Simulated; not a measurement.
## Response to strain in PbS

Start from PbS in the rock salt structure (space group Fm-3m, No. 225).

PbS is modelled in the cubic space group Fm-3m (No. 225), the rock salt structure, Pearson symbol cF8. Cell: a = b = c = 5.9747 Å, α = β = γ = 90.00°. Pb on 4a is coordinated by 6 S at 2.987 Å (octahedral). S on 4b is surrounded by 6 Pb at 2.987 Å (octahedral). (Neighbours: up to the widest gap in distance over summed covalent radii, below 1.35, at either atom; cation-cation and far metal-metal contacts left out.)
(The calculation used a cell of 2 atoms; values per cell refer to that cell.)

Strains are applied to the cell and any free atomic positions relax.

Computed with Kohn–Sham DFT with the r2SCAN functional, run with PAW and 500 eV plane waves, no spin-orbit coupling.

```tsv
case	electron mass	volume per atom	band gap
base	0.19 mₑ along k, 0.17 mₑ across (at L)	26.66 Å³	0.69 eV
isotropic strain +0.50 %	0.20 mₑ along k, 0.17 mₑ across (at L)	27.06 Å³	(withheld)
isotropic strain +1.00 %	0.21 mₑ along k, 0.17 mₑ across (at L)	27.47 Å³	0.80 eV
isotropic strain +1.50 %	0.22 mₑ along k, 0.17 mₑ across (at L)	27.88 Å³	(withheld)
isotropic strain +2.00 %	0.23 mₑ along k, 0.17 mₑ across (at L)	28.29 Å³	(withheld)
isotropic strain +2.50 %	0.24 mₑ along k, 0.17 mₑ across (at L)	28.71 Å³	0.93 eV
isotropic strain +3.00 %	0.25 mₑ along k, 0.17 mₑ across (at L)	29.13 Å³	(withheld)
```

Q: Complete the table.

A: 
- isotropic strain +0.50 %, band gap: 0.75 eV
- isotropic strain +1.50 %, band gap: 0.84 eV
- isotropic strain +2.00 %, band gap: 0.89 eV
- isotropic strain +3.00 %, band gap: 0.97 eV

Spin-orbit coupling, missing from the scalar runs, can matter with Pb. Effective masses come from finite differences of ±0.01 Å⁻¹. Along k means along the line from Γ to the band edge. Whether these cells are dynamically stable was not tested.
